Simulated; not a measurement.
Worked example: self-consistent single point of PtS2 (P3m1, 3 atoms in the cell) in the unnamed code.

Method: PBE (plane waves, PAW; the unnamed code).

The change in words: lattice scaled by 0.98; basis.ecutrho_ratio: default → 12. Reference geometry:
```yaml
crystal:
  lattice:
    - [1.76115, -3.05040, 0.00000]
    - [1.76115, 3.05040, 0.00000]
    - [0.00000, 0.00000, 5.01480]
  atoms:
    - { symbol: Pt, position: [0.00000, 0.00000, 0.00997] }
    - { symbol: S, position: [0.33333, 0.66667, 0.23000] }
    - { symbol: S, position: [0.66667, 0.33333, 0.77000] }
```

Reference input (self-consistent single point, DFT, PBE, plane waves, default PAW files): basis.ecutwfc = 420 eV; kpoints.mp_grid.grid = 8 8 5; hamiltonian.xc = pbe; hamiltonian.pseudopotentials = {kind: paw} (the program's default PAW files); scf.occupations.method = fermi_dirac; scf.occupations.width = 0.05 eV. This run's input differs from it in these lines:

Unnamed-code input:
```diff
@@ -3,11 +3,12 @@
   lattice:
-    - [1.761150, -3.050401, 0.000000]
-    - [1.761150, 3.050401, 0.000000]
-    - [0.000000, 0.000000, 5.014800]
+    - [1.725927, -2.989393, 0.000000]
+    - [1.725927, 2.989393, 0.000000]
+    - [0.000000, 0.000000, 4.914504]
   atoms:
-    - { symbol: Pt, position_ang: [0.000000, 0.000000, 0.049998] }
-    - { symbol: S, position_ang: [1.761150, 1.016802, 1.153404] }
-    - { symbol: S, position_ang: [1.761150, -1.016802, 3.861396] }
+    - { symbol: Pt, position_ang: [0.000000, 0.000000, 0.048998] }
+    - { symbol: S, position_ang: [1.725927, 0.996466, 1.130336] }
+    - { symbol: S, position_ang: [1.725927, -0.996466, 3.784168] }
 basis:
   ecutwfc: 420.0 eV
+  ecutrho_ratio: 12
 kpoints:
```

Log, with long lists cut:

```
SCF iter   1: F=—  HF=-14327.615100 eV  |F-HF|=—  |Δ(HF+E_count)|=         —  Δρ=4.05e-3  dr2=7.86e-3  ethr=1.77e-3  ⟨swp⟩=5.6  Hψ=3895  notcnv=0
all-band conjugate gradients solve this SCF's bands
preconditioner: auto → Resta (q_TF=auto, 2.500 Å⁻¹)
SCF iter   2: F=—  HF=-14327.613679 eV  |F-HF|=—  |Δ(HF+E_count)|=   1.42e-3  Δρ=2.11e-3  dr2=2.76e-3  ethr=2.62e-5  ⟨swp⟩=2.0  Hψ=1255  notcnv=0
   [... lines left out ...]
SCF iter   4: F=—  HF=-14327.613575 eV  |F-HF|=—  |Δ(HF+E_count)|=   1.82e-5  Δρ=2.41e-4  dr2=2.63e-5  ethr=7.21e-7  ⟨swp⟩=2.8  Hψ=1238  notcnv=0
SCF iter   5: F=—  HF=-14327.613587 eV  |F-HF|=—  |Δ(HF+E_count)|=   1.16e-5  Δρ=8.26e-5  dr2=5.56e-6  ethr=8.77e-8  ⟨swp⟩=2.0  Hψ=1151  notcnv=0
SCF iter   6: F=—  HF=-14327.613587 eV  |F-HF|=—  |Δ(HF+E_count)|=   2.06e-7  Δρ=3.19e-5  dr2=7.48e-7  ethr=1.85e-8  ⟨swp⟩=2.0  Hψ=1112  notcnv=0
SCF iter   7: F=-14327.613587 eV  HF=-14327.613587 eV  |F-HF|=2.00e-8  |Δ(HF+E_count)|=   2.05e-7  Δρ=1.01e-5  dr2=8.24e-8  ethr=3.33e-10  ⟨swp⟩=3.1  Hψ=3229  notcnv=0
SCF 1 converged in 7 iterations: F = -14327.613587 eV  dr2 = 8.24e-8
Free energy (F): -14327.613587 eV
Internal energy: -14327.613583 eV  (E = F + TS)
E sigma→0 (E₀):  -14327.613585 eV
Entropy (-TS):   -0.000004 eV (-0.001 meV/atom)
Fermi energy:    12.939110 eV
--- Forces (eV/Å), atoms counted from 1 ---
  atom   1  Pt    -0.00000000    -0.00000000    -1.16800834
  atom   2  S     -0.00000000    -0.00000000     2.95539234
  atom   3  S      0.00000000     0.00000000    -1.78742034
--- Stress (GPa, compression-positive) ---
       29.248448       0.000000      -0.000000
        0.000000      29.248448      -0.000000
       -0.000000      -0.000000      20.223547
  P = ⅓ Tr σ = 26.2401 GPa (262.401 kbar)
  The stress holds the Pulay correction. Without it, at fixed plane waves, as pw.x and ABINIT print it: P = 26.2004 GPa
```

The run converged in 7 iterations. Against the reference run the free energy rises by 128 meV/atom, the pressure goes from 13.40 to 26.24 GPa, the largest force goes from 1.844 to 2.955 eV/Å and the gap on the mesh goes from 0.953 to 1.009 eV.

The starting cell has typed, rounded lattice constants, without a prior relaxation at this level. Its lattice was rescaled by up to half a per cent. One atom was moved a little off its site on purpose. For this run, on top of that: lattice scaled by 0.98. Spin-orbit coupling is off. Forces in this geometry exceed 1 eV/Å. The unnamed code's pressure includes its estimate of the finite-basis (Pulay) stress.
